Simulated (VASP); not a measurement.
**SnO: stress against strain**

SnO (litharge, P4/nmm, 18.897 Å³/atom and stress up to 0.08 GPa in the relaxed cell, c along z) under a strain ε along c (axis z), the other axes held. PBE in VASP (plane waves, PAW), 600 eV, 8×8×6 Γ-centred mesh, Gaussian smearing 0.05 eV; ions are relaxed, or left where forces stay under 0.02 eV/Å, within the symmetry of each cell. Against the start cell, which lies near the measured one, the relaxed cell differs by 8.2 % in volume and 4.4 % in c; the values below rest on it. Stress is positive for a compressed cell.

Here s stands for strain and y for stress zz.

| strain (%) | stress zz (GPa) |
|---|---|
| -1.50 | 0.28 |
| -1.00 | 0.15 |
| -0.50 | 0.03 |
| 0.00 | -0.08 |
| 0.50 | -0.19 |
| 1.00 | -0.29 |
| 1.50 | -0.37 |
| 3.00 | ? |

Taking a straight line for y over the 7 complete rows: Means: s 0, y -0.067. About the means, the sum of products is -1.5250 and the sum of squares of s is 7.0000; the slope is their ratio. Least squares gives y = -0.067 - 0.2179·s. Residuals (row less fit): 0.020, -0.001, -0.012, -0.013, -0.014, -0.005, 0.024; standard error 0.017 (degrees of freedom: 5). The slope gives the elastic constant C33 = 21.8 ± 0.7 GPa (± standard error of the fit, which holds the terms cut off).

### Question
What does the fit predict for y at s = 3.00, and how far is the calculated value from it?

### Answer
y = -0.067 - 0.2179 × 3.0 = -0.721 GPa. The calculation gives -0.60 GPa, 0.121 GPa above the prediction (13.8 % of the range of y in the table). The row lies outside the fitted rows, so this is an extrapolation. From the scatter of the fitted rows alone, a prediction at this place has a standard error of 0.027 GPa, so the miss is 4.5 times that.

A polynomial of degree 2 through the 12 other runs of the series gives -0.59 there, so most of the miss is curvature that the fit leaves out. For SnO: without a dispersion term in the relaxation, distances and binding between the weakly bound layers, chains or molecules are unreliable, and so is what depends on them. Rows are the converged runs of the series near zero and its far end, less any whose ions stayed unrelaxed beside relaxed ones; series whose fitted rows scatter by over a few per cent of the range, as at a crossing or softening among them, aren't shown in this form. Most that stay on the fit to the last digits aren't either.
